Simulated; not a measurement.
Start from Rh in the fcc (Cu type) structure (space group Fm-3m, No. 225; a = 3.7551 Å; relaxed with 0.1 eV smearing). Axes: x, y, z lie along the cube axes.

Method: plane-wave PAW DFT at the LDA level (unnamed code 420 eV), spin-orbit coupling left out.

Base values:

- Shortest interatomic distance = 2.655 Å

Perturbation: uniaxial strain ε_zz = +2.50 %, all other strain components held at zero; the atoms relax in the strained cell.

Problem. How does this affect the energy relative to the base?

Solution. The energy goes up by 12 meV/atom.

Problem. Predict the new stress.

Solution. The stress (xx, yy, zz, yz, xz, xy; compression positive) is (-5.1, -5.1, -11.5, 0.0, 0.0, 0.0) GPa.

Problem. Predict the new shortest interatomic distance.

Solution. The shortest interatomic distance is still 2.655 Å.

No phonon test of stability was made. All final runs are without spin polarisation. Rh lies near a magnetic instability that expansion can trigger; it was not tested.
